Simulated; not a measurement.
Step 2 of the relaxation of B on the Si site + O on the N site in beta Si3N4, charge 0: positions (Å) and forces (eV/Å). Level of theory: PBE, PAW (plane waves to 420 eV). 2×2×2 shifted k-points, no spin polarisation. The relaxation began from host sites, with small random moves.

```
84
Lattice="7.6637 0.0000 0.0000 0.0000 13.2739 0.0000 0.0000 0.0000 8.7798" Properties=species:S:1:pos:R:3:forces:R:3 pbc="T T T"
B      0.2959     2.7210     0.7407    1.6467    0.8864   -0.2743
Si     1.3425     5.3923     0.7121    0.7985    0.7987    0.6669
Si     1.6057     8.1494     2.1908   -0.0202   -0.0085   -0.0434
Si     2.2319    11.7378     0.7306    0.1390   -0.0800   -0.0689
Si     2.3742     1.2043     2.1575    0.4737   -0.9200    0.1232
Si     3.6141     3.9363     2.1825   -0.1336    0.4675    0.5334
Si     4.0418     9.3262     0.7313    0.0607    0.1422    0.0881
Si     5.2430    12.1376     0.7049   -0.5544   -1.9593    1.3092
Si     5.4257     1.5127     2.2071   -0.6001    0.1992    0.0775
Si     6.0577     5.0814     0.7042    0.4665   -0.6958    0.9171
Si     6.2734     7.7879     2.1889    0.0525    0.0242    0.2343
Si     7.4541    10.5684     2.1926    0.0990    0.0788   -0.0046
N      0.0113     4.3346     0.7265   -1.1502   -1.8682   -0.0602
N      0.0022     8.8394     2.1918   -0.0740    0.0221   -0.0117
N      0.9449     2.1710     2.1275   -0.9017    0.8120   -1.2078
N      1.3879    11.2916     2.1936   -0.1774   -0.1104    0.0266
N      1.3961     6.4181     2.1846   -0.0077   -0.4195   -0.2528
N      2.4446     0.1840     0.7158   -0.1024    0.7754    0.3404
N      2.4510     8.6093     0.7293   -0.0487   -0.0264    0.0456
N      2.8085     4.4253     0.7517   -0.2468    0.3523   -0.8962
N      3.8284     2.2354     2.1769    0.1725   -1.2975   -0.0547
N      3.8349    11.0534     0.7303    0.4023    0.3382   -0.0423
N      4.8632     8.8231     2.1933    0.0201   -0.0391   -0.0346
N      5.2051     4.6078     2.2158    0.6928    0.4683   -0.9762
N      5.2702    13.0523     2.1902    0.2233    0.9653   -0.3996
N      6.2465     6.8172     0.7337   -0.0199   -0.0091   -0.2184
O      6.3001     1.9802     0.7041   -0.2881   -0.1581    0.8553
N      6.6459    11.0795     0.7315   -0.1371    0.1402   -0.1395
Si     0.1789     2.7150     3.6356    0.6960   -0.8152   -0.5476
Si     1.3924     5.4727     3.6511   -0.4853   -0.1578   -0.0980
Si     1.6085     8.1687     5.1265   -0.0620   -0.0227   -0.3253
Si     2.2279    11.7553     3.6503    0.0276   -0.0353    0.0300
Si     2.4268     1.1646     5.1146   -0.0514   -0.0614    0.1148
Si     3.6081     3.9438     5.1125    0.1965    0.0332    0.0942
Si     4.0497     9.3345     3.6555   -0.1517    0.0519   -0.0739
Si     5.2353    12.1114     3.6557   -0.1509   -0.2223    0.3071
Si     5.4323     1.5426     5.1300   -0.3054   -0.0489   -0.0373
Si     6.0507     5.0976     3.6548    0.0525   -0.0013    0.0975
Si     6.2765     7.8002     5.1235   -0.2577   -0.1031   -0.1125
Si     7.4601    10.5848     5.1218   -0.0212   -0.1213   -0.0676
N     -0.0168     4.3981     3.6536    0.2575    1.2746    0.0723
N     -0.0026     8.8460     5.1224    0.1757    0.2292    0.0112
N      1.0063     2.1984     5.1225    0.2110   -0.1961   -0.6606
N      1.3931    11.2972     5.1235   -0.0986   -0.0943   -0.1735
N      1.4159     6.4288     5.1191    0.0678   -0.0679    0.0344
N      2.3932     0.2184     3.6540   -0.0094    0.4577   -0.5138
N      2.4473     8.6213     3.6502    0.0407   -0.0254    0.1738
N      2.7922     4.4365     3.6499    0.0635   -0.0666    0.0854
N      3.8191     2.2123     5.1289    0.1042    0.0850   -0.0539
N      3.8358    11.0736     3.6539    0.0514   -0.0550    0.0213
N      4.8556     8.8339     5.1185    0.1489   -0.0846    0.2002
N      5.2135     4.6502     5.1216   -0.2334   -0.0811    0.0421
N      5.2666    13.0750     5.1242    0.0021    0.0187   -0.0833
N      6.2392     6.8347     3.6574   -0.0071    0.0619    0.0286
N      6.2610     1.9904     3.6335   -0.0739   -0.1093    0.4452
N      6.6419    11.0891     3.6556    0.1514   -0.1120    0.0705
Si     0.2419     2.7003     6.5778   -0.8598    0.0619    1.6900
Si     1.3957     5.4748     6.5873   -0.5611   -0.0557   -0.0986
Si     1.6037     8.1458     8.0547    0.1133    0.1902   -0.0513
Si     2.2278    11.7585     6.5813    0.0294   -0.0992    0.3423
Si     2.4222     1.2112     8.0705   -0.5525   -1.3878   -0.0795
Si     3.6138     3.9393     8.0463   -0.4809   -0.0515    0.3729
Si     4.0434     9.3345     6.5931    0.0564   -0.0948   -0.1863
Si     5.2288    12.1092     6.5814    0.1056   -0.0198    0.0712
Si     5.4422     1.5236     8.0721   -0.6709    0.1064   -1.2692
Si     6.0651     5.1007     6.5854   -0.5851    0.0751   -0.3096
Si     6.2746     7.7888     8.0499   -0.0811    0.1091   -0.0091
Si     7.4622    10.5691     8.0482   -0.0560    0.0464    0.0694
N     -0.0288     4.4305     6.5749    1.1290   -0.1979    0.0204
N      0.0039     8.8390     8.0499   -0.1057   -0.0725   -0.0031
N      1.0075     2.1968     8.1199   -1.4284    0.8749    0.7879
N      1.3868    11.2821     8.0490    0.1012    0.0433   -0.1973
N      1.4102     6.4146     8.0586   -0.0351   -0.2702   -0.0963
N      2.4043     0.2166     6.5847    0.0341    0.4780    0.2586
N      2.4487     8.6146     6.5837    0.0100   -0.0197    0.2421
N      2.7967     4.4426     6.5891    0.0401   -0.1457   -0.1648
N      3.8222     2.2029     8.0920    1.1641    0.3307   -0.1304
N      3.8397    11.0677     6.5921   -0.1319    0.1018   -0.0225
N      4.8545     8.8200     8.0516    0.2171   -0.1192   -0.0516
N      5.1924     4.6341     8.0304    0.5566    0.1832    0.2672
N      5.2674    13.0629     8.0816    0.2458    0.9998   -1.2006
N      6.2400     6.8371     6.5869   -0.0221    0.0919   -0.0135
N      6.2533     1.9913     6.6060    0.7350    0.1916    0.0839
N      6.6472    11.0883     6.5854   -0.0901    0.0407    0.0639
```

The cell's energy here lies 1.17 eV above the relaxed end, reached after 8 steps.
